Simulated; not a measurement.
A user runs the unnamed code on HfIr₃ (Pm-3m, 4 atoms in the cell) and asks whether the run is sound. The aim is a self-consistent single point with DFT, PBEsol, plane waves, default PAW files made with PBE.

Cell that was meant: a = 3.9783 Å, b = 3.9783 Å, c = 3.9783 Å, α = 90.00°, β = 90.00°, γ = 90.00°.

Part of the input:

Unnamed-code input:
```yaml
    - { symbol: Ir, position: [0.500000, 0.500000, 0.000000] }
    - { symbol: Ir, position: [0.500000, 0.000000, 0.500000] }
    - { symbol: Hf, position: [0.000000, 0.000000, 0.000000] }
basis:
  ecutrho_ratio: 1
kpoints:
  mp_grid: { grid: [6, 6, 6] }
hamiltonian:
```

Output (repeated stretches shortened):

```
WARN basis.ecutwfc = 420 eV, the default
WARN basis.ecutrho_ratio = 1 (ecutrho = 420 eV) is below the records' recommended cutoff
   [... lines left out ...]
PAW frozen core: Hf, regenerated for the run's functional, and the local potential with it
Initial density: superposition of atomic densities (neutral atoms: chi_scale 0, normalization atom), corrected by the library's trained network
Initial wavefunctions: pseudopotential atomic-orbital guess
Eigensolver: davidson
Functional: x = pbesol(κ = 0.804, μ = 0.12345679012345678), c = pbesol(β = 0.046)
SCF iter   1: F=—  HF=-50998.481372 eV  |F-HF|=—  |Δ(HF+E_count)|=         —  Δρ=7.45e-3  dr2=4.02e-2  ethr=1.77e-3  ⟨swp⟩=4.7  Hψ=2764  notcnv=0
all-band conjugate gradients solve this SCF's bands
preconditioner: auto → Kerker (q_TF=auto, 2.821 Å⁻¹)
SCF iter   2: F=—  HF=-50998.478890 eV  |F-HF|=—  |Δ(HF+E_count)|=   2.48e-3  S|Δr|=    0.00e0  Δρ=4.16e-3  dr2=1.49e-2  ethr=5.22e-5  ⟨swp⟩=1.1  Hψ=1112  notcnv=0
   [... lines left out ...]
SCF iter   5: F=—  HF=-50998.476328 eV  |F-HF|=—  |Δ(HF+E_count)|=   5.45e-5  S|Δr|=    0.00e0  Δρ=1.71e-4  dr2=2.62e-5  ethr=1.87e-7  ⟨swp⟩=2.1  Hψ=1287  notcnv=0
SCF iter   6: F=—  HF=-50998.475730 eV  |F-HF|=—  |Δ(HF+E_count)|=   5.99e-4  S|Δr|=    0.00e0  Δρ=4.18e-5  dr2=6.16e-7  ethr=3.40e-8  ⟨swp⟩=2.1  Hψ=1404  notcnv=0
SCF iter   7: F=-50998.475730 eV  HF=-50998.475730 eV  |F-HF|=2.96e-8  |Δ(HF+E_count)|=   3.76e-8  S|Δr|=    0.00e0  Δρ=7.15e-6  dr2=3.91e-8  ethr=1.30e-10  ⟨swp⟩=7.7  Hψ=3624  notcnv=0
SCF 1 converged in 7 iterations: F = -50998.475730 eV  dr2 = 3.91e-8
Stability not checked (fill_not_monotonic)
Free energy (F): -50998.475730 eV
Internal energy: -50998.493686 eV  (E = F + TS)
E sigma→0 (E₀):  -50998.481715 eV
Entropy (-TS):   0.017956 eV (4.489 meV/atom)
Fermi energy:    23.457551 eV
--- Forces (eV/Å), atoms counted from 1 ---
  atom   1  Ir    -0.00000000    -0.00000000    -0.00000000
   [... zero for the other atoms too ...]
--- Stress (GPa, compression-positive) ---
       -5.070339      -0.000000       0.000000
   [... lines left out ...]
  P = ⅓ Tr σ = -5.0703 GPa (-50.703 kbar)
  The stress holds the Pulay correction, which leaves out the density cutoff's part. Without it, at fixed plane waves, as pw.x and ABINIT print it …
settings of this run that can trade accuracy for cost: basis.ecutrho_ratio < 4. Do not mix this run's numbers with those of runs without the same settings …
```

Problem. Is this run sound? If not, what is wrong?

Solution. The run is not sound. The fault is a density cutoff or grid that is too coarse. The charge density holds wave vectors up to twice those of the orbitals (four times the energy cutoff), and augmentation charges need more still. To fix it, restore the density cutoff. The run converged in 7 iterations without an error; against the sound input the free energy drops by 87.0 meV/atom and the pressure goes from -11.60 to -5.07 GPa. The full log also holds (shortened here): “WARN basis.ecutrho_ratio = 1 (ecutrho = 420 eV) is below the records' recommended cutoff”. At a fixed set of plane waves, without the program's Pulay estimate, the pressure is -5.17 GPa against -11.67 GPa.

The sound input it was made from differs as follows (other fixes are possible):
```diff
-basis:
-  ecutrho_ratio: 1
```

With that input, the run converged in 7 iterations: free energy E − TS (on the zero of these files) -50998.1275 eV; Fermi level (on the code's own zero) 23.45 eV; pressure -11.60 GPa (DFT, PBEsol, plane waves, default PAW files made with PBE).

On the sound input: the starting cell was generated: these elements placed on a structure prototype, without a prior relaxation; it need not be a known phase or ordering of this composition. Spin polarisation is off. With a pressure of about -12 GPa the cell is away from its equilibrium volume at this level. The unnamed code's pressure includes its estimate of the finite-basis (Pulay) stress.
